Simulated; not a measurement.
Take BeSe in the zinc blende structure (space group F-43m, No. 216) as the base.

```
CELL_PARAMETERS angstrom
      0.00000     2.58889     2.58889
      2.58889     0.00000     2.58889
      2.58889     2.58889     0.00000
ATOMIC_POSITIONS crystal
  Se 0.75000 0.75000 0.75000
  Be 0.00000 0.00000 0.00000
```

Cartesian axes are those of the cell as printed.

The values are results of Kohn–Sham DFT with the PBE functional, run with PAW and 420 eV plane waves, no spin-orbit coupling, not measurements.

Before the change:

```
Property    Value
--------  -------
Band gap  2.67 eV
```

Now apply this change: the symmetric strain tensor [-0.0110 -0.0113 0.0069; -0.0113 -0.0021 0.0010; 0.0069 0.0010 0.0013]; the atoms relax in the strained cell.

Q: Estimate the effect on the band gap.

A: The band gap drops by 0.195 eV, from 2.67 eV to 2.48 eV.

Q: What happens to the stress?

A: The stress (xx, yy, zz, yz, xz, xy; compression positive) is (1.52, 0.81, 0.51, -0.13, -0.94, 1.56) GPa.

Whether these cells are dynamically stable was not tested.
